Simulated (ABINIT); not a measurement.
A self-consistent single point of a sheet of CdI2 (3 atoms in the cell) with ABINIT.

Level of theory: PBE, PAW (JTH v2.0 PBE PAW) (plane waves; ABINIT).

The change in words: lattice scaled in the plane by 0.98. Reference geometry:
```yaml
crystal:
  lattice:
    - [4.24000, 0.00000, 0.00000]
    - [-2.12000, 3.67195, 0.00000]
    - [0.00000, 0.00000, 17.44736]
  atoms:
    - { symbol: Cd, position: [0.00030, 0.98927, 0.50256] }
    - { symbol: I, position: [0.33322, 0.66715, 0.59224] }
    - { symbol: I, position: [0.66648, 0.34358, 0.40520] }
```

Reference input (self-consistent single point, DFT, PBE, plane waves, PAW (JTH v2.0 PBE PAW)): pseudos = [Cd.GGA_PBE-JTH.xml, I.GGA_PBE-JTH.xml]; ecut = 20 Ha; pawecutdg = 40 Ha; pawxcdev = 0; ixc = 11; occopt = 3; tsmear = 0.00367493 Ha; ngkpt = 6 6 1; nshiftk = 1; shiftk = 0 0 0; potentials = JTH v2.0 PBE PAW; nband = 18. This run's input differs from it in these lines:

```diff
@@ -3,6 +3,6 @@
 pseudos "Cd.GGA_PBE-JTH.xml, I.GGA_PBE-JTH.xml"
-acell 4.2400000000 4.2400002494 17.4473560000 Angstrom
+acell 4.1552000000 4.1552002097 17.4473560000 Angstrom
 rprim
          1.0000000000    0.0000000000    0.0000000000
-        -0.4999999706    0.8660254208    0.0000000000
+        -0.4999999748    0.8660254184    0.0000000000
          0.0000000000    0.0000000000    1.0000000000
@@ -13,5 +13,5 @@
 xcart
-         0.0240174800   -0.0394110179    8.7682908893
-        -0.0014861200    2.4497364363   10.3330744595
-         2.0974686400    1.2616225816    7.0696686512
+         0.0235371304   -0.0386227971    8.7682908893
+        -0.0014563976    2.4007416808   10.3330744595
+         2.0555192672    1.2363901163    7.0696686512
       Angstrom
```

Output (repeated stretches shortened):

```
--- !BeginCycle
solver: {iscf: 17, nstep: 50, nline: 4, wfoptalg: 10, }
tolerances: {toldfe: 1.00E-09, }
...

     iter   Etot(hartree)      deltaE(h)  residm     nres2
 ETOT  1  -70.824214451523    -7.082E+01 9.403E-02 2.039E+00
 ETOT  2  -70.939947487486    -1.157E-01 2.731E-03 6.768E-01
 ETOT  3  -70.937646235467     2.301E-03 2.355E-03 1.045E-01
 ETOT  4  -70.937615013716     3.122E-05 2.973E-03 9.935E-03
 ETOT  5  -70.937638618146    -2.360E-05 3.999E-04 3.735E-04
   [... 17 lines left out ...]
 ETOT 23  -70.937665729571    -1.193E-09 3.209E-06 8.040E-10
 ETOT 24  -70.937665739925    -1.035E-08 1.302E-05 2.714E-10
 ETOT 25  -70.937665740428    -5.034E-10 2.058E-06 2.319E-10
 ETOT 26  -70.937665741209    -7.811E-10 8.594E-06 1.415E-10
 At SCF step   26, etot is converged :
  for the second time, diff in etot=  7.811E-10 < toldfe=  1.000E-09

 Cartesian components of stress tensor (hartree/bohr^3)
  sigma(1 1)= -7.21650458E-05  sigma(3 2)= -1.69280401E-06
  sigma(2 2)= -7.11820302E-05  sigma(3 1)= -8.43272854E-08
  sigma(3 3)= -6.48007791E-05  sigma(2 1)=  5.96944494E-07

 ----iterations are completed or convergence reached----

 reduced coordinates (array xred) for    3 atoms
       0.000297999999     -0.010733000000      0.502557000000
       0.333224000004      0.667148999962      0.592243000000
       0.666478000011      0.343583999999      0.405200000000
 cartesian forces (eV/Angstrom) at end:
    1     -0.11898284300766     0.21659839279952    -0.47946594553323
    2      0.06307351720066    -0.08774231250442     1.20714291165195
   [... lines left out ...]
 Fermi (or HOMO) energy (hartree) =  -0.12768   Average Vxc (hartree)=  -0.14321
 Fermi (or HOMO) energy (eV) =  -3.47440   Average Vxc (eV)=  -3.89695
   [... lines left out ...]
'-kT*entropy'       : -7.48434474975641E-08
total_energy        : -7.09376680061678E+01
total_energy_eV     : -1.93031211424907E+03
...

-Cartesian components of stress tensor (GPa)         [Pressure=  2.0413E+00 GPa]
- sigma(1 1)= -2.12316859E+00  sigma(3 2)= -4.98040050E-02
- sigma(2 2)= -2.09424728E+00  sigma(3 1)= -2.48099398E-03
- sigma(3 3)= -1.90650442E+00  sigma(2 1)=  1.75627104E-02

 Calculation completed.
```

The run converged in 26 iterations. Against the reference run the free energy goes up by 37.5 meV/atom, the largest force goes from 0.906 to 1.212 eV/Å and the gap on the mesh goes from 2.586 to 2.562 eV.

The starting cell was generated: these elements placed on a structure prototype, without a prior relaxation; it need not be a known phase or ordering of this composition. Its atoms were displaced at random. For this run, on top of that: lattice scaled in the plane by 0.98. Spin-orbit coupling is off. Forces in this geometry exceed 1 eV/Å.

Cost on one core of a shared machine: roughly 5 min.
